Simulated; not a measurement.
A self-consistent single point of the (101) slab of SiC (cut from a parent of space group no. 186; 12 atoms in the cell) with the program.

Method of the run: PBE, PAW files (plane waves).

The change in words: vacuum of 18 angstrom (first run: 10 Å); efield.axis: default → 3; efield.dipole_correction: default → true. Reference geometry:
```yaml
crystal:
  lattice:
    - [3.05538, 0.00000, 0.00000]
    - [1.52769, 5.67068, 0.00000]
    - [0.00000, 0.00000, 15.98550]
  atoms:
    - { symbol: Si, position: [0.54370, 0.35011, 0.33733] }
    - { symbol: Si, position: [0.27555, 0.88640, 0.31278] }
    - { symbol: Si, position: [0.15256, 0.13237, 0.48460] }
    - { symbol: Si, position: [0.88442, 0.66866, 0.46005] }
    - { symbol: Si, position: [0.76143, 0.91464, 0.63187] }
    - { symbol: Si, position: [0.49328, 0.45093, 0.60733] }
    - { symbol: C, position: [0.39671, 0.64408, 0.39267] }
    - { symbol: C, position: [0.12856, 0.18037, 0.36813] }
    - { symbol: C, position: [0.00557, 0.42635, 0.53995] }
    - { symbol: C, position: [0.73743, 0.96264, 0.51540] }
    - { symbol: C, position: [0.61444, 0.20862, 0.68722] }
    - { symbol: C, position: [0.34630, 0.74491, 0.66267] }
```

Reference input (self-consistent single point, DFT, PBE, plane waves, PAW files): basis.ecutwfc = 420 eV; kpoints.mp_grid.grid = 11 11 1; hamiltonian.xc = pbe; hamiltonian.pseudopotentials = {kind: paw} (the program's default PAW files); scf.occupations.method = gaussian; scf.occupations.width = 0.136 eV. This run's input differs from it in these lines:

Input:
```diff
@@ -4,16 +4,16 @@
     - [1.527688, 5.670675, 0.000000]
-    - [0.000000, 0.000000, 15.985500]
+    - [0.000000, 0.000000, 23.985515]
   atoms:
-    - { symbol: Si, position: [0.543697, 0.350106, 0.337331] }
-    - { symbol: Si, position: [0.275553, 0.886395, 0.312783] }
-    - { symbol: Si, position: [0.152563, 0.132375, 0.484602] }
-    - { symbol: Si, position: [0.884418, 0.668663, 0.460054] }
-    - { symbol: Si, position: [0.761428, 0.914643, 0.631873] }
-    - { symbol: Si, position: [0.493284, 0.450932, 0.607325] }
-    - { symbol: C, position: [0.396709, 0.644083, 0.392675] }
-    - { symbol: C, position: [0.128564, 0.180371, 0.368127] }
-    - { symbol: C, position: [0.005574, 0.426351, 0.539946] }
-    - { symbol: C, position: [0.737430, 0.962640, 0.515398] }
-    - { symbol: C, position: [0.614440, 0.208620, 0.687217] }
-    - { symbol: C, position: [0.346296, 0.744908, 0.662669] }
+    - { symbol: Si, position: [0.543697, 0.350106, 0.391587] }
+    - { symbol: Si, position: [0.275553, 0.886395, 0.375226] }
+    - { symbol: Si, position: [0.152563, 0.132375, 0.489738] }
+    - { symbol: Si, position: [0.884418, 0.668663, 0.473377] }
+    - { symbol: Si, position: [0.761428, 0.914643, 0.587889] }
+    - { symbol: Si, position: [0.493284, 0.450932, 0.571528] }
+    - { symbol: C, position: [0.396709, 0.644083, 0.428472] }
+    - { symbol: C, position: [0.128564, 0.180371, 0.412111] }
+    - { symbol: C, position: [0.005574, 0.426351, 0.526623] }
+    - { symbol: C, position: [0.737430, 0.962640, 0.510262] }
+    - { symbol: C, position: [0.614440, 0.208620, 0.624774] }
+    - { symbol: C, position: [0.346296, 0.744908, 0.608413] }
 basis:
@@ -28,2 +28,5 @@
     kind: paw
+efield:
+  axis: 3
+  dipole_correction: true
 scf:
@@ -35,3 +38,2 @@
   eigenvalues: true
-  stress: true
```

Output, abridged:

```
SCF iter   1: F=—  HF=-5325.373480 eV  |F-HF|=—  |Δ(HF+E_count)|=         —  Δρ=8.57e-2  dr2=1.12e2  ethr=3.10e-3  p=-0.000 e·Å  D=-2.28e-9 V/Å  ΔV_dip=0.00 eV  dr2_dipole=3.13e1  V_vac-E_F(+/−)=8.23/8.23 eV  ⟨swp⟩=8.9  Hψ=9115  notcnv=0  defer=73
all-band conjugate gradients solve this SCF's bands
efield: sawtooth ramp at fractional position 0.9500 (placed from the atoms, in the widest stretch of the axis that holds none …
   [... lines left out ...]
SCF iter  14: F=—  HF=-5312.841159 eV  |F-HF|=—  |Δ(HF+E_count)|=   3.52e-7  Δρ=5.99e-6  dr2=4.78e-7  ethr=5.23e-9  p=-0.210 e·Å  D=-9.15e-2 V/Å  ΔV_dip=2.20 eV  dr2_dipole=2.99e-9  V_vac-E_F(+/−)=7.04/4.84 eV  ⟨swp⟩=2.8  Hψ=1948  notcnv=0  defer=164
SCF iter  15: F=-5312.841160 eV  HF=-5312.841160 eV  |F-HF|=4.88e-9  |Δ(HF+E_count)|=   1.57e-7  Δρ=2.22e-6  dr2=6.42e-8  ethr=2.08e-10  p=-0.210 e·Å  D=-9.15e-2 V/Å  ΔV_dip=2.20 eV  dr2_dipole=9.78e-9  V_vac-E_F(+/−)=7.04/4.84 eV  ⟨swp⟩=24.1  [...]
SCF 1 converged in 15 iterations: F = -5312.841160 eV  dr2 = 6.42e-8
Free energy (F): -5312.841160 eV
Internal energy: -5312.768348 eV  (E = F + TS)
E sigma→0 (E₀):  -5312.804754 eV
Entropy (-TS):   -0.072811 eV (-6.068 meV/atom)
Fermi energy:    -1.102113 eV
Dipole field:    D = -0.091627 V/Å  (p = -0.210431 e·Å, saw-weighted, corrected)
Work function:   Φ+ = 7.0400 eV   Φ− = 4.8423 eV
Levels:          The Fermi level and band energies are counted from a zero that moves with the ramp; work functions are not
--- Forces (eV/Å), atoms counted from 1 ---
  atom   1  Si    -0.00000000    -0.00827656     0.81526411
  atom   2  Si    -0.00000000    -0.24063595    -0.87618104
  atom   3  Si     0.00000000     0.38540109     0.97268056
  atom   4  Si    -0.00000000    -0.10294868     0.51661479
  atom   5  Si    -0.00000000    -0.43902237     3.14428138
  atom   6  Si     0.00000000     0.57106889     1.86919528
  atom   7  C     -0.00000000    -0.15607073    -0.17955814
  atom   8  C      0.00000000     0.29300254    -0.89730764
  atom   9  C     -0.00000000    -0.35001440    -0.70241167
  atom  10  C     -0.00000000    -0.14924442    -1.12835868
  atom  11  C      0.00000000    -0.12483174    -1.25077999
  atom  12  C      0.00000000     0.32158206    -2.28327390
```

The run converged in 15 iterations. Against the reference run the free energy rises by 2.5 meV/atom and the largest force goes from 3.139 to 3.175 eV/Å.

The starting cell comes from a database of computed structures (which also holds hypothetical and non-ambient phases and stackings), without a prior relaxation at this level. The slab is cut from that crystal, and its faces are unrelaxed. Its lattice was rescaled in the plane by a random factor within 2.5 % of one. Spin polarisation is off, though cut faces can carry moments; the slab shows no gap. Forces in this geometry exceed 1 eV/Å.

Cost on one core of a shared machine: roughly 80 s.
